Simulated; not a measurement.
The parent structure is Ge in the diamond structure (space group Fd-3m, No. 227; a = 5.762 Å).

The other end (x = 1) is Cd in the diamond structure (space group Fd-3m, No. 227; a hypothetical phase, not in the database extracts checked): 37.48 Å³/atom, gap zero; this end may not be an ambient phase.

Calculations: unnamed code, PBE, PAW, cutoff 420 eV, no spin-orbit coupling.

Cd replaces a fraction x of Ge; each row is one arrangement (x, atoms in the cell, starting space group or random), fully relaxed.

One change was made to it. Results:

| quantity | base | after |
|---|---|---|
| shortest interatomic distance | 2.495 Å | 2.701 Å |
| deviation of the volume from the linear (Vegard-type) interpolation | – | -27.7 % |
| mixing energy (to 0.01 eV only: unlike meshes or grids) (against an end that may be hypothetical) | – | -0.16 eV/atom |

Problem. Which of these changes matches the shifts?
A. x(Cd) = 0.833, 6 atoms, Imm2
B. x(Cd) = 0.25, 4 atoms, P-4m2
C. x(Cd) = 0.625, 8 atoms, R3m

Solution. A, x(Cd) = 0.833, 6 atoms, Imm2. For comparison, the mixing energy in the other runs: x(Cd) = 0.25, 4 atoms, P-4m2 gives +0.10 eV/atom; x(Cd) = 0.625, 8 atoms, R3m gives 0.00 eV/atom.

Each cell is one ordered arrangement of few atoms, which overstates ordering effects compared with a random alloy. Whether these cells are dynamically stable was not tested. The final runs are not spin-polarised. Under x(Cd) = 0.833, 6 atoms, Imm2, x(Cd) = 0.25, 4 atoms, P-4m2 and x(Cd) = 0.625, 8 atoms, R3m the cell changed shape so far that it is another structure. The zero or small gap of Ge can change with the level of theory.
